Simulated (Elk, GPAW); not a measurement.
An Elk input for a self-consistent single point of Hf (P1, 4 atoms in the cell) (DFT, PBE, all-electron FP-LAPW, Elk's shipped species files, APW+lo basis with extra local orbitals):

```
tasks
  0

xctype
  20

tforce
  .true.

rgkmax
  8.0

gmaxvr
  18.0

lmaxapw
  10

lmaxo
  8

nxlo
  2

lorbcnd
  .true.

lradstp
  2

nrmtscf
  2.0

rmtscf
  0.95

lmaxi
  4

stype
  3

swidth
  0.00183747

avec
    6.0134145213    0.0000000332    0.0000000000
   -3.0067072894    5.2077697224    0.0000000000
    0.0000000000    0.0000000000   19.3482028119

atoms
  1   : nspecies
  'Hf.in'   : spfname
  4   : natoms; atposl, bfcmt below
  0.0108580000  0.0023110000  -0.0074750000    0.0 0.0 0.0
  0.0008100000  0.0024220000  0.4974680000    0.0 0.0 0.0
  0.3377790000  0.6702200000  0.2543280000    0.0 0.0 0.0
  0.6505540000  0.3250470000  0.7556790000    0.0 0.0 0.0

ngridk
  7 7 2
```

Problem. Give the GPAW input for the same structure, mesh, smearing and functional.

Solution. One input that does it (others would too):

```python
from ase import Atoms
from ase.units import GPa
from gpaw import GPAW, PW, FermiDirac

atoms = Atoms(['Hf', 'Hf', 'Hf', 'Hf'],
              cell=[[3.182162, 0.000000, 0.000000],
                    [-1.591081, 2.755833, 0.000000],
                    [0.000000, 0.000000, 10.238628]],
              positions=[[0.030875, 0.006369, -0.076534],
                         [-0.001276, 0.006675, 5.093390],
                         [0.008493, 1.847014, 2.603970],
                         [1.552992, 0.895775, 7.737116]],
              pbc=True)

calc = GPAW(mode=PW(600),
            xc='PBE',
            kpts={'size': (7, 7, 2), 'gamma': True},
            occupations=FermiDirac(0.05),
            nbands=-12,
            symmetry={'symmorphic': False, 'tolerance': 0.0005},
            maxiter=150)

atoms.calc = calc

energy = atoms.get_potential_energy()
print('Energy (eV):', round(energy, 6))
forces = atoms.get_forces()
print('Forces (eV/Ang):')
print(forces.round(5))
stress = atoms.get_stress()
print('Stress (GPa, Voigt):', (stress / GPa).round(4))
```

Basis, cutoffs, solver keys and any potentials are the target program's own. This input uses DFT PBE, plane waves, GPAW PAW datasets PBE (gpaw-data 1.0.1).

The starting cell was generated: these elements placed on a structure prototype, without a prior relaxation; it need not be a known phase or ordering of this composition. Its atoms were displaced at random from the sites of space group no. 194.
